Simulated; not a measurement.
Seebeck coefficient (μV/K, mean over directions) of n-type TiO2 (P4_2/mnm) against carrier density, PBEsol, rigid bands run with an electronic-structure code. Computed gap 1.87 eV; densities at which minority carriers matter at this gap, or further valleys turn the trend, are left out. Conductivity mass 1.00 mₑ (harmonic mean over directions), N_c = 1.1e20 cm⁻³ at 300 K.

| electron density | 300 K | 500 K |
|---|---|---|
| 1e16 cm⁻³ | -1111 | [?] |
| 1e17 cm⁻³ | -912 | -986 |
| 1e18 cm⁻³ | -714 | [?] |
| 3e18 cm⁻³ | -620 | -693 |
| 1e19 cm⁻³ | -516 | -589 |
| 3e19 cm⁻³ | -423 | [?] |
| 1e20 cm⁻³ | -324 | -392 |
| 3e20 cm⁻³ | -237 | -300 |
| 1e21 cm⁻³ | -148 | -203 |

**Question.** Complete the blanks.

**Answer.** 
- 1e16 cm⁻³, 500 K: -1184
- 1e18 cm⁻³, 500 K: -788
- 3e19 cm⁻³, 500 K: -495

Rigid bands with a gap fixed in temperature, one relaxation time for all states, no polarons or phonon drag, and whether or not such doping can be reached. Spin-orbit coupling is left out.
